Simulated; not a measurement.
Surface energy of the (211) surface of TaAs in its 1x1 cell (cut with top plane As, bottom plane Ta), outermost plane spacing 0.38 Å in the ideal cut, worked from total energies, which count from the potentials' own zero.

The numbers are results of PBE (plane waves to 420 eV, PAW), not measurements.

Slab: 28 atoms, As14Ta14, 10.5 Å thick at the start (thin: gaps and levels are the slab's own); k 7x5x1, smearing 0.1 eV, dipole-corrected; all atoms relaxed; no symmetry held; no spin, no spin-orbit, no U.

```tsv
quantity	value
slab, As14Ta14	-207040.8010 eV
bulk cell, As2Ta2, on the slab's in-plane mesh	-29578.9540 eV
area of one face	45.828 Å²
```

Problem. What surface energy follows, as the mean over the slab's two faces?

Solution. the slab holds N = 7 bulk cells, so E(slab) − N·E(bulk) = 11.877 eV. Divided by 2A = 91.66 Å² this is 129.6 meV/Å², and with 1 eV/Å² = 16.02 J/m², γ = 2.08 J/m².
